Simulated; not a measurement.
Band offset of GaAs/ZnSe (110) on Ge by the potential line-up, from a (110) superlattice of 4 layers of GaAs and 10 of ZnSe (both in the zinc blende type), in-plane lattice that of Ge; the cell holds Ga4As4Zn10Se10; the substrate's cell, relaxed on its own mesh, departs from cubic by 0.3 %. Offsets are the edge of ZnSe less that of GaAs.

Methods: PBE (plane waves to 420 eV, PAW); HSE06 (plane waves to 420 eV, PAW). Geometries and values that name no level are of the first. Spin–orbit coupling is left out; PBE gaps are too small against experiment. Its k-point mesh 8×6×1, Fermi–Dirac width 0.01 eV. HSE06 ran on meshes of its own (5×4×5); its edges and gaps are taken over the mesh and over extra points off it, mostly where PBE has its edges.

| quantity (eV) | GaAs | ZnSe |
|---|---|---|
| valence edge over the bulk's mean potential (HSE06) | 1.178 | 0.712 |
| conduction edge over the same (HSE06) | 2.142 | 2.915 |

In the superlattice the mean electrostatic potential energy in ZnSe lies -0.513 eV against that in GaAs (PBE).

Problem. Work out the offsets.

Solution. Valence: 0.712 − (1.178) + (-0.513) = -0.98 eV. Conduction: 2.915 − (2.142) + (-0.513) = +0.26 eV.
